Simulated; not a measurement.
NaCaH3 (model structure, started from the KMgH3 type, Pm-3m, No. 221, 5 atoms in the cell), treated with dielectric-dependent PBEsol hybrid (PAW).

Settings: plane-wave cutoff 460 eV, 6×6×6 k mesh, Fermi–Dirac smearing 0.01 eV, exact-exchange fraction 0.286 as found, scalar-relativistic PAW data made under PBE.

Cell (relaxed with PBEsol):

```yaml
crystal:
  lattice:
    - [4.31433, 0.00000, 0.00000]
    - [0.00000, 4.31433, 0.00000]
    - [0.00000, 0.00000, 4.31433]
  atoms:
    - { symbol: Na, position: [0.00000, 0.00000, 0.00000] }
    - { symbol: Ca, position: [0.50000, 0.50000, 0.50000] }
    - { symbol: H, position: [0.50000, 0.00000, 0.50000] }
    - { symbol: H, position: [0.00000, 0.50000, 0.50000] }
    - { symbol: H, position: [0.50000, 0.50000, 0.00000] }
```

**Question.** Give the computed band gap, smallest direct gap on the k points sampled and direct gap at Γ.

**Answer.** 
- band gap: 4.48 eV (on the SCF k mesh) (indirect)
- smallest direct gap on the k points sampled: 4.95 eV
- direct gap at Γ: 9.42 eV

Note: the relaxation could raise the start's symmetry but not lower it, so the cell can be a saddle point.

Static lattice: no zero-point or thermal effects.

Computing time: about 110 core-seconds (a rough figure).

A model structure was made by putting elements into a prototype or built by hand; it is no filed structure, need not be a known phase, and can be a saddle point held by its symmetry.
